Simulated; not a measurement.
The reference is MoS2 in the 2H-MoS2 type structure (space group P6_3/mmc, No. 194; layered, stacked along the Cartesian z axis).

MoS2 has the hexagonal space group P6₃/mmc (No. 194), Pearson symbol hP6. Conventional cell: a = 3.1732 Å, b = 3.1732 Å, c = 12.4370 Å, α = 90.00°, β = 90.00°, γ = 120.00°. Mo on 2c is coordinated by 6 S at 2.404 Å (trigonal prismatic). S on 4f is coordinated by 3 Mo at 2.404 Å (trigonal pyramidal). (Neighbours: up to the widest gap in distance over summed covalent radii, below 1.35, at either atom; cation-cation and far metal-metal contacts left out.)

Level of theory: plane-wave PAW DFT at the r2SCAN+rVV10 level (unnamed code 500 eV), spin-orbit coupling left out, earlier PAW set.

Base values:

The band gap is 1.01 eV and the volume per atom comes out as 18.08 Å³.

It is then changed as follows: the layers are restacked (one layer a cell, next layer shifted by a/√3 one way, start R3m; a/√3 is a third of the long diagonal of a hexagonal layer's cell, and shifts in brackets are in units of the in-plane vectors) and relaxed.

Starting cell:

```yaml
crystal:
  lattice:
    - [-1.58660, -2.74807, 0.00000]
    - [-3.17320, 0.00000, 0.00000]
    - [-1.58660, -0.91602, -6.21850]
  atoms:
    - { symbol: S, position: [0.33333, 0.33333, 0.00000] }
    - { symbol: Mo, position: [0.75006, 0.75006, 0.74981] }
    - { symbol: S, position: [0.50013, 0.50013, 0.49961] }
```

Question: Predict the new band gap.

Answer: The band gap stays nearly the same (1.01 eV → 1.02 eV). The difference is no larger than what the k-point sampling of the conduction band minimum can cause.

Question: Estimate the effect on the gap character.

Answer: The gap character (in this cell's own zone, which can be folded) amounts to indirect, T → k = (0.167, -1/2, -0.167) in the reciprocal basis of the relaxed rhombohedral primitive cell (three equal axes), not of the starting cell above.

Question: What happens to the energy relative to the base?

Answer: The energy is nearly the same.

Question: What happens to the volume per atom?

Answer: The volume per atom decreases by 0.044 Å³ to 18.03 Å³.

No phonon test of stability was made. Labels are those of the standard path for the cell's own space group.
